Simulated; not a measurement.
```yaml
crystal:
  lattice:
    - [3.14954, 0.00000, 0.00000]
    - [-1.57477, 2.72758, 0.00000]
    - [0.00000, 0.00000, 13.22905]
  atoms:
    - { symbol: S, position: [0.00000, 0.00000, 0.13158] }
    - { symbol: Mo, position: [0.33333, 0.66667, 0.25000] }
    - { symbol: S, position: [0.00000, 0.00000, 0.36842] }
    - { symbol: S, position: [0.00000, 0.00000, 0.63158] }
    - { symbol: Mo, position: [0.66667, 0.33333, 0.75000] }
    - { symbol: S, position: [0.00000, 0.00000, 0.86842] }
```

This is a hypothetical stacking of MoS2, with the sulfur atoms of neighbouring layers directly above each other, not the stable 2H crystal. No spin polarisation.

Computed with plane-wave PAW DFT at the PBE-D3(BJ) level (unnamed code 420 eV), scalar-relativistic without spin-orbit coupling. Γ-centred 12×12×3 mesh, Fermi–Dirac width 0.05 eV.

### Question
What gap character (in this cell's own zone, which can be folded) does the calculation give?

### Answer
Indirect, Γ → K–Γ (47 % along).

### Question
Estimate the width of the top valence band.

### Answer
1.40 eV.

Relaxations keep the symmetry of their start, so a distortion to a lower symmetry or another phase is not found.
